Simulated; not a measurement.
rock salt TiN, quasi-harmonic approximation with DFT at the PBEsol level. The pressure is 30 GPa. The structure is held there; whether it is the stable one at that pressure was not tested.

```tsv
T (K)	α_L (10⁻⁶/K)	C_P (J/mol/K)	bulk modulus B_T (GPa)	γ
400	5.0	40.6	?	1.57
600	5.8	46.6	400	1.58
700	6.0	48.2	397	1.59
750	6.1	48.9	395	1.59
800	6.2	49.5	?	1.59
900	6.4	50.5	390	1.60
950	6.5	50.9	388	1.60
1000	6.6	51.3	386	1.60
```

Task: What belongs in the gaps?

Result: 
- 400, bulk modulus B_T (GPa): 407
- 800, bulk modulus B_T (GPa): 393

Whether this phase is the stable one at each condition was not tested.

The PAW data sets were generated under PBE and serve the other functionals too.
